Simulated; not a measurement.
Input and report of a finite-temperature phonon run (PBEsol). The cell is fixed at its relaxed static size. Melting and transitions to other phases are not modelled. An odd repeat of the supercell leaves out some zone-boundary points, where instabilities often lie.

Input:
```yaml
crystal:
  lattice:
    - [0.0, 2.276036772, 2.276036772]
    - [2.276036772, 0.0, 2.276036772]
    - [2.276036772, 2.276036772, 0.0]
  atoms:
    - { symbol: N, position: [0.0, 0.0, 0.0] }
    - { symbol: Zr, position: [0.5, 0.5, 0.5] }
kpoints:
  mp_grid: { grid: [12, 12, 12] }
hamiltonian:
  xc: pbesol
  pseudopotentials: { kind: paw }
scf:
  occupations: { method: fermi_dirac, width: 0.1 }
phonons:
  supercell: [3, 3, 3]
  self_consistent:
    temperatures: [300, 1500]
    max_frequency_error: 3.0
    max_frames: 240
checkpoint:
  write: run
output:
  stress: true
```

```
--- Phonons at temperature: the self-consistent harmonic approximation ---
  24 frames of 54 atoms (3×3×3 cells), in populations of 8, 8 at 1500 K and 8 at 300 K: nothing lacks frames
  of 24 their SCF's own steps read whether they stand on a minimum of the electronic energy; no probe, look outside the group or whole filling of a shell is made of a frame, whatever scf.lower_state_search; one on another minimum than the …
  at 300 K
    the largest error of a frequency is 0.14 times what was asked for; the fitted model misses 4.3 % of the forces, every mode counted alike and far frames for less, of frames that it was not fitted to; the frames count as 8.0 of this …
    softest of the free energy's second derivatives: 155.35 ± 0.18 cm⁻¹ at q 0.0000 0.0000 0.6667; not told ahead of this temperature's last population
    the crystal stands in this phase at this temperature, as far as these wave vectors tell
    the ions' mean positions are those at rest
    free energy -4510.908877 ± 0.000052 eV a cell, of which vibrations 0.080707; entropy 35.317 ± 0.012 J/(mol·K) of cells
      by the harmonic crystal on the mesh of its thermodynamic functions, with what the supercell's own 159 modes hold beyond it; by those alone vibrations 0.080707, entropy 35.317
      a free energy on a mesh is no bound; the supercell's own free energy is the best Gaussian's, an upper bound on the crystal's: what lies beyond it on the fitted surface stands below, to be added
    pressure 2.3316 ± 0.0376 GPa; at rest 0.0190, so that the ions' motion makes +2.3126
      stress (GPa, positive in compression): xx 2.3316 ± 0.0376, yy 2.3316 ± 0.0376, zz 2.3316 ± 0.0376, yz -0.0000 ± 0.0000, xz -0.0000 ± 0.0000, xy -0.0000 ± 0.0000
      by the supercell's own 159 modes alone, which lack the rigid motions: in the warmth about 1/54 of what the motion makes, which no ± holds; not to be laid beside figures on a mesh
    beyond the Gaussian, in the hollow that it stands in and those that the ions reach from there, by exact statistics on the surface that is fitted to the frames (rings of 6 beads):
      free energy -0.000431 ± 0.000039 eV a cell
      leaving out a pair of frames, or group of many, changes the fitted energy by up to 0.04 k_B T, T the rings' temperature (one standard deviation); of these ± those of the frequencies lack the bias that few frames leave, and those of …
      pressure +0.0141 ± 0.0056 GPa; with it, by the rings' own mean, 2.3457 ± 0.0373, so that the ions' motion makes +2.3267: by the supercell's own 159 modes alone, as the Gaussian's
      mean square displacement, over the three axes, of site 0 from 0, N, the most changed: 0.00987 ± 0.00002 Å², of which +0.00013 beyond the Gaussian's
      softest frequency by how far the rings' centres move (above zero always: no sign of whether the crystal stands): 155.28 ± 0.16 cm⁻¹ at q 0.3333 0.3333 0.3333
    frequencies (cm⁻¹; below zero: imaginary; ±: error) of the harmonic crystal, of the Gaussian, of the free energy's second derivatives, each in its own ascending order
      q 0.0000 0.0000 0.0000
           502.35      500.89 ±  0.27      497.03 ±  0.32
           502.35      500.89 ±  0.27      497.03 ±  0.32
           502.35      500.89 ±  0.27      497.03 ±  0.32
      q 0.0000 0.0000 0.3333, and 7 like it
           154.96      157.17 ±  0.17      155.35 ±  0.18
           154.96      157.17 ±  0.17      155.35 ±  0.18
           241.25      244.15 ±  0.59      241.80 ±  0.92
           501.80      506.99 ±  0.50      503.07 ±  0.53
           513.74      516.02 ±  0.30      510.95 ±  0.33
           513.74      516.02 ±  0.30      510.95 ±  0.33
      q 0.0000 0.3333 0.3333, and 5 like it
           178.01      177.32 ±  0.36      176.70 ±  0.32
           178.01      177.32 ±  0.36      176.70 ±  0.32
           192.12      198.74 ±  0.80      196.66 ±  1.16
           483.51      484.77 ±  0.77      480.99 ±  0.88
           483.51      484.77 ±  0.77      480.99 ±  0.88
           486.43      494.33 ±  0.67      490.31 ±  1.12
      q 0.0000 0.3333 0.6667, and 11 like it
           173.18      176.80 ±  0.14      175.28 ±  0.16
           205.80      211.58 ±  0.22      209.20 ±  0.63
           221.50      221.99 ±  0.24      220.80 ±  0.38
           465.04      469.95 ±  0.78      466.58 ±  0.77
           492.59      498.75 ±  0.46      494.81 ±  0.63
           510.16      513.18 ±  0.63      508.51 ±  0.62
  at 1500 K
    the largest error of a frequency is 0.19 times what was asked for; the fitted model misses 5.6 % of the forces, every mode counted alike and far frames for less, of frames that it was not fitted to; the frames count as 12.4 of this …
    softest of the free energy's second derivatives: 156.32 ± 0.60 cm⁻¹ at q 0.0000 0.3333 0.0000; not told ahead of this temperature's last population
    the crystal stands in this phase at this temperature, as far as these wave vectors tell
    the ions' mean positions are those at rest
    free energy -4511.895887 ± 0.000658 eV a cell, of which vibrations -0.906303; entropy 106.898 ± 0.043 J/(mol·K) of cells
      by the harmonic crystal on the mesh of its thermodynamic functions, with what the supercell's own 159 modes hold beyond it; by those alone vibrations -0.906303, entropy 106.898
      a free energy on a mesh is no bound; the supercell's own free energy is the best Gaussian's, an upper bound on the crystal's: what lies beyond it on the fitted surface stands below, to be added
    pressure 8.7389 ± 0.1168 GPa; at rest 0.0190, so that the ions' motion makes +8.7199
      stress (GPa, positive in compression): xx 8.7389 ± 0.1168, yy 8.7389 ± 0.1168, zz 8.7389 ± 0.1168, yz -0.0000 ± 0.0000, xz -0.0000 ± 0.0000, xy 0.0000 ± 0.0000
      by the supercell's own 159 modes alone, which lack the rigid motions: in the warmth about 1/54 of what the motion makes, which no ± holds; not to be laid beside figures on a mesh
    beyond the Gaussian, in the hollow that it stands in and those that the ions reach from there, by exact statistics on the surface that is fitted to the frames (rings of 2 beads):
      free energy -0.009816 ± 0.000316 eV a cell
      leaving out a pair of frames, or group of many, changes the fitted energy by up to 0.08 k_B T, T the rings' temperature (one standard deviation); of these ± those of the frequencies lack the bias that few frames leave, and those of …
      pressure +0.3760 ± 0.0720 GPa; with it, by the rings' own mean, 9.1149 ± 0.1518, so that the ions' motion makes +9.0958: by the supercell's own 159 modes alone, as the Gaussian's
      mean square displacement, over the three axes, of site 0 from 0, N, the most changed: 0.03722 ± 0.00018 Å², of which +0.00238 beyond the Gaussian's
      softest frequency by how far the rings' centres move (above zero always: no sign of whether the crystal stands): 155.94 ± 0.69 cm⁻¹ at q 0.0000 0.3333 0.0000
    frequencies (cm⁻¹; below zero: imaginary; ±: error) of the harmonic crystal, of the Gaussian, of the free energy's second derivatives, each in its own ascending order
      q 0.0000 0.0000 0.0000
           502.35      504.52 ±  2.00      486.62 ±  2.26
           502.35      504.52 ±  2.00      486.62 ±  2.26
           502.35      504.52 ±  2.00      486.62 ±  2.26
      q 0.0000 0.0000 0.3333, and 7 like it
           154.96      164.39 ±  0.41      156.32 ±  0.60
```

Cost: roughly 7 core-hours.

The program is an electronic-structure code.
